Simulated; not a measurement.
## Response to strain in Li

Consider Li in the bcc (W type) structure (space group Im-3m, No. 229; a = 3.4348 Å; relaxed with 0.1 eV smearing). Axes: x, y, z lie along the cube axes.

Strains are applied to the cell and any free atomic positions relax; under biaxial strain the out-of-plane vector relaxes too.

Computed with plane-wave PAW DFT at the PBE level (unnamed code 420 eV), scalar-relativistic without spin-orbit coupling, earlier PAW set.

Notes on the quantities. energy relative to the base: free energy F.

```tsv
case	energy relative to the base	space group	shortest interatomic distance
base	0 meV/atom	Im-3m (No. 229)	2.975 Å
biaxial strain −2.19 %, plane normal [001], relaxed out of plane	+0.1 meV/atom	I4/mmm (No. 139)	2.976 Å
biaxial strain +0.68 %, plane normal [001], relaxed out of plane	0.0 meV/atom	I4/mmm (No. 139)	2.976 Å
biaxial strain +0.76 %, plane normal [001], relaxed out of plane	0.0 meV/atom	I4/mmm (No. 139)	2.977 Å
biaxial strain −0.46 %, plane normal [111], relaxed out of plane	+0.1 meV/atom	R-3m (No. 166)	2.963 Å
isotropic strain +5.60 %	+22 meV/atom	Im-3m (No. 229)	3.141 Å
uniaxial strain ε_yy = −5.68 %	+3.4 meV/atom	I4/mmm (No. 139)	2.919 Å
uniaxial strain ε_yy = −1.11 %	+0.1 meV/atom	I4/mmm (No. 139)	2.964 Å
uniaxial strain ε_yy = −0.74 %	+0.1 meV/atom	I4/mmm (No. 139)	2.967 Å
tensor shear ε_xz = +0.63 %	+0.1 meV/atom	Fmmm (No. 69)	2.962 Å
```

Whether these cells are dynamically stable was not tested.
